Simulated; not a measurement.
Start from Ir in the fcc (Cu type) structure (space group Fm-3m, No. 225; relaxed with 0.1 eV smearing).

```xyz
1
Lattice="0.0000 1.9228 1.9228 1.9228 0.0000 1.9228 1.9228 1.9228 0.0000" Properties=species:S:1:pos:R:3 pbc="T T T"
Ir     0.0000     0.0000     0.0000
```

Cartesian axes are those of the cell as printed.

All numbers come from r2SCAN (PAW; 500 eV plane waves; no SOC), earlier PAW set.

Strains are applied to the cell and any free atomic positions relax; under biaxial strain the out-of-plane vector relaxes too.

One change was made to it. Results:

| quantity | base | after |
|---|---|---|
| energy relative to the base (free energy F) | 0 meV/atom | +122 meV/atom |
| volume per atom | 14.22 Å³ | 15.05 Å³ |

### Question
Which change produced these results?
(A) biaxial strain +4.86 %, plane normal [001], relaxed out of plane
(B) uniaxial strain ε_xx = −1.88 %
(C) biaxial strain +0.65 %, plane normal [111], relaxed out of plane
(D) isotropic strain −1.01 %
(E) tensor shear ε_xz = +0.75 %

### Answer
A, biaxial strain +4.86 %, plane normal [001], relaxed out of plane. For comparison, the energy relative to the base in the other runs: uniaxial strain ε_xx = −1.88 % gives +10 meV/atom; tensor shear ε_xz = +0.75 % gives +2.8 meV/atom; isotropic strain −1.01 % gives +16 meV/atom; biaxial strain +0.65 %, plane normal [111], relaxed out of plane gives +3.1 meV/atom.

Stability against distortions was not tested. The final runs are not spin-polarised.
